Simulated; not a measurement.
Antifluorite Na2S, treated with rVV10 (PAW).

Numerical settings: plane-wave cutoff 520 eV, 10×10×10 k mesh, Fermi–Dirac smearing 0.01 eV, scalar-relativistic PAW data made under PBE.

Cell (relaxed at this level):

```
Na2S
1.0
    0.00000     3.26250     3.26250
    3.26250     0.00000     3.26250
    3.26250     3.26250     0.00000
Na S
2 1
Direct
  0.25000   0.25000   0.25000
  0.75000   0.75000   0.75000
  0.00000   0.00000   0.00000
```

**Question.** Predict the bulk modulus B0, band gap and pressure derivative B′ of the bulk modulus.

**Answer.** 
* **bulk modulus B0**: 30.0 GPa
* **band gap**: 2.29 eV (direct)
* **pressure derivative B′ of the bulk modulus**: 4.3

Computing time: about 60 core-seconds (a rough figure).
